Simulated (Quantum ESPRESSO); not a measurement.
**A self-consistent single point of ZnNi (Pm-3m, 2 atoms in the cell) with Quantum ESPRESSO**

Method: PBEsol, PseudoDojo standard norm-conserving (PBESOL) pseudopotentials (plane waves; Quantum ESPRESSO).

Input as run:

```fortran
&control
   calculation = 'scf'
   prefix = 'scf'
   outdir = './work'
   pseudo_dir = './'
   verbosity = 'high'
   tprnfor = .true.
   tstress = .true.
/
&system
   ibrav = 0
   nat = 2
   ntyp = 2
   ecutwfc = 100
   occupations = 'smearing'
   smearing = 'marzari-vanderbilt'
   degauss = 0.0099958
   nspin = 2
   starting_magnetization(1) = 0.111
/
&electrons
   conv_thr = 1.0e-11
   mixing_beta = 0.2
/
ATOMIC_SPECIES
Ni    58.6934  Ni.upf
Zn    65.3800  Zn.upf
CELL_PARAMETERS angstrom
   2.908300000     0.000000000     0.000000000
   0.000000000     2.908300000     0.000000000
   0.000000000     0.000000000     2.908300000
ATOMIC_POSITIONS angstrom
Ni    0.000000000    0.000000000    0.000000000
Zn    1.454150000    1.454150000    1.454150000
K_POINTS automatic
8 8 8  1 1 1
```

The program printed (abridged):

```
     Message from routine setup:
     using ibrav=0 with symmetry is DISCOURAGED, use correct ibrav instead
     G-vector sticks info
     --------------------
     sticks:   dense  smooth     PW     G-vecs:    dense   smooth      PW
     Sum         973     973    293                22575    22575    3695

     bravais-lattice index     =            0
     lattice parameter (alat)  =       5.4959  a.u.
     unit-cell volume          =     166.0023 (a.u.)^3
     number of atoms/cell      =            2
     number of atomic types    =            2
     number of electrons       =        38.00
     number of Kohn-Sham states=           23
     kinetic-energy cutoff     =     100.0000  Ry
     charge density cutoff     =     400.0000  Ry
     scf convergence threshold =      1.0E-11
     mixing beta               =       0.2000
     number of iterations used =            8  plain     mixing
     Exchange-correlation= PBESOL
                           (   1   4  10   8   0   0   0)

     crystal axes: (cart. coord. in units of alat)
               a(1) = (   1.000000   0.000000   0.000000 )
               a(2) = (   0.000000   1.000000   0.000000 )
               a(3) = (   0.000000   0.000000   1.000000 )

     reciprocal axes: (cart. coord. in units 2 pi/alat)
               b(1) = (  1.000000  0.000000  0.000000 )
               b(2) = (  0.000000  1.000000  0.000000 )
               b(3) = (  0.000000  0.000000  1.000000 )

     ./Ni.upf
     Pseudo is Norm-conserving + core correction, Zval = 18.0
     Using radial grid of 1356 points,  6 beta functions with:

     ./Zn.upf
     Pseudo is Norm-conserving + core correction, Zval = 20.0
     Using radial grid of 1312 points,  6 beta functions with:

     atomic species   valence    mass     pseudopotential
     Ni               18.00    58.69340     Ni( 1.00)
     Zn               20.00    65.38000     Zn( 1.00)

     Starting magnetic structure
     atomic species   magnetization
     Ni              0.111
     Zn              0.000

     48 Sym. Ops., with inversion, found

   Cartesian axes

     site n.     atom                  positions (alat units)
         1        Ni     tau(   1) = (   0.0000000   0.0000000   0.0000000  )
         2        Zn     tau(   2) = (   0.5000000   0.5000000   0.5000000  )

   Crystallographic axes

     site n.     atom                  positions (cryst. coord.)
         1        Ni     tau(   1) = (  0.0000000  0.0000000  0.0000000  )
         2        Zn     tau(   2) = (  0.5000000  0.5000000  0.5000000  )

     number of k points=    20  Marzari-Vanderbilt smearing, width (Ry)=  0.0100
                       cart. coord. in units 2pi/alat
        k(    1) = (   0.0625000   0.0625000   0.0625000), wk =   0.0156250
        k(    2) = (   0.0625000   0.0625000   0.1875000), wk =   0.0468750
        k(    3) = (   0.0625000   0.0625000   0.3125000), wk =   0.0468750
   [... 17 lines left out ...]

     Dense  grid:    22575 G-vectors     FFT dimensions: (  36,  36,  36)

     Initial potential from superposition of free atoms

     starting charge      37.9997, renormalised to      38.0000
     Self-consistent Calculation

     iteration #  1     ecut=   100.00 Ry     beta= 0.20
     Davidson diagonalization with overlap

---- Real-time Memory Report at c_bands before calling an iterative solver
            93 MiB given to the printing process from OS
            63 MiB allocation reported by mallinfo(arena+hblkhd)
------------------
     ethr =  1.00E-02,  avg # of iterations =  3.0

     total energy              =    -753.05249691 Ry
     estimated scf accuracy    <       0.64686135 Ry

     total magnetization       =     0.35 Bohr mag/cell
     absolute magnetization    =     0.40 Bohr mag/cell

     iteration #  2     ecut=   100.00 Ry     beta= 0.20
     Davidson diagonalization with overlap

---- Real-time Memory Report at c_bands before calling an iterative solver
           108 MiB given to the printing process from OS
            77 MiB allocation reported by mallinfo(arena+hblkhd)
------------------
     ethr =  1.70E-03,  avg # of iterations =  2.0

     total energy              =    -753.14888423 Ry
   [... lines left out ...]

---- Real-time Memory Report at c_bands before calling an iterative solver
           118 MiB given to the printing process from OS
            88 MiB allocation reported by mallinfo(arena+hblkhd)
------------------
     ethr =  2.57E-13,  avg # of iterations =  2.9

     total energy              =    -753.16876403 Ry
     estimated scf accuracy    <          1.4E-11 Ry

     total magnetization       =     0.16 Bohr mag/cell
     absolute magnetization    =     0.16 Bohr mag/cell

     iteration # 21     ecut=   100.00 Ry     beta= 0.20
     Davidson diagonalization with overlap

---- Real-time Memory Report at c_bands before calling an iterative solver
           118 MiB given to the printing process from OS
            88 MiB allocation reported by mallinfo(arena+hblkhd)
------------------
     ethr =  1.00E-13,  avg # of iterations =  1.6

     Magnetic moment per site  (integrated on atomic sphere of radius R)
     atom   1 (R=0.357)  charge= 16.7354  magn=  0.1521
     atom   2 (R=0.357)  charge= 18.5300  magn=  0.0024
     End of self-consistent calculation

 ------ SPIN UP ------------

          k = 0.0625 0.0625 0.0625 (  2830 PWs)   bands (ev):

  -108.4493 -85.5849 -62.7564 -62.7564 -62.7564 -46.1122 -46.1121 -46.1121
     7.3617   9.7405   9.7405  10.4414  10.4414  10.4592  14.9112  14.9112
    16.0417  16.1136  16.1136  23.6608  23.6608  23.8568  30.3674

     occupation numbers
     1.0000   1.0000   1.0000   1.0000   1.0000   1.0000   1.0000   1.0000
     1.0000   1.0000   1.0000   1.0000   1.0000   1.0000   1.0000   1.0000
     1.0000   1.0000   1.0000   0.0000   0.0000   0.0000   0.0000

          k = 0.0625 0.0625 0.1875 (  2804 PWs)   bands (ev):

  -108.4493 -85.5846 -62.7580 -62.7562 -62.7562 -46.1176 -46.1118 -46.1118
     7.9268   9.8012   9.8678  10.3894  10.3970  10.4718  14.8914  14.9162
    15.8305  15.8823  16.1079  20.7570  24.5113  24.6276  30.6856

     occupation numbers
     1.0000   1.0000   1.0000   1.0000   1.0000   1.0000   1.0000   1.0000
     1.0000   1.0000   1.0000   1.0000   1.0000   1.0000   1.0000   1.0000
     1.0000   1.0000   1.0000   0.0000   0.0000   0.0000   0.0000

   [... 18 blocks of this kind left out ...]

 ------ SPIN DOWN ----------

          k = 0.0625 0.0625 0.0625 (  2830 PWs)   bands (ev):

  -108.4498 -85.4334 -62.7571 -62.7571 -62.7571 -45.9498 -45.9498 -45.9498
     7.3777   9.7461   9.7461  10.4432  10.4432  10.4606  15.0995  15.0995
    16.1497  16.2223  16.2223  23.6883  23.6883  23.8783  30.4132

     occupation numbers
     1.0000   1.0000   1.0000   1.0000   1.0000   1.0000   1.0000   1.0000
     1.0000   1.0000   1.0000   1.0000   1.0000   1.0000   1.0000   1.0000
     1.0000   1.0000   1.0000   0.0000   0.0000   0.0000   0.0000

          k = 0.0625 0.0625 0.1875 (  2804 PWs)   bands (ev):

  -108.4497 -85.4331 -62.7587 -62.7569 -62.7569 -45.9553 -45.9494 -45.9494
     7.9427   9.8056   9.8730  10.3910  10.3986  10.4730  15.0822  15.0927
    15.9368  15.9887  16.2170  20.8072  24.5407  24.6523  30.7263

     occupation numbers
     1.0000   1.0000   1.0000   1.0000   1.0000   1.0000   1.0000   1.0000
     1.0000   1.0000   1.0000   1.0000   1.0000   1.0000   1.0000   1.0000
     1.0000   1.0000   1.0000   0.0000   0.0000   0.0000   0.0000

   [... 18 blocks of this kind left out ...]

     the Fermi energy is    17.1465 ev

!    total energy              =    -753.16876403 Ry
     estimated scf accuracy    <          1.2E-12 Ry
     smearing contrib. (-TS)   =      -0.00034462 Ry
     internal energy E=F+TS    =    -753.16841940 Ry

     The total energy is F=E-TS. E is the sum of the following terms:
     one-electron contribution =    -413.23260775 Ry
     hartree contribution      =     225.87703029 Ry
     xc contribution           =     -86.98283629 Ry
     ewald contribution        =    -478.83000565 Ry

     total magnetization       =     0.16 Bohr mag/cell
     absolute magnetization    =     0.16 Bohr mag/cell

     convergence has been achieved in  21 iterations

     Forces acting on atoms (cartesian axes, Ry/au):

     atom    1 type  1   force =     0.00000000    0.00000000    0.00000000
     atom    2 type  2   force =     0.00000000    0.00000000    0.00000000

     Total force =     0.000000     Total SCF correction =     0.000000

          total   stress  (Ry/bohr**3)                   (kbar)     P=     -101.40
  -0.00068932   0.00000000   0.00000000         -101.40        0.00        0.00
   0.00000000  -0.00068932   0.00000000            0.00     -101.40        0.00
   0.00000000   0.00000000  -0.00068932            0.00        0.00     -101.40

   JOB DONE.
```

The run converged in 21 iterations.

The starting cell comes from a database of published, mostly measured structures (it also holds non-ambient and calculated ones), without a prior relaxation at this level. The moments shrank to a small part of their start, a low-spin state that need not be the lowest. With a pressure of about -10 GPa the cell is away from its equilibrium volume at this level.

Cost on one core of a shared machine: roughly 50 s.
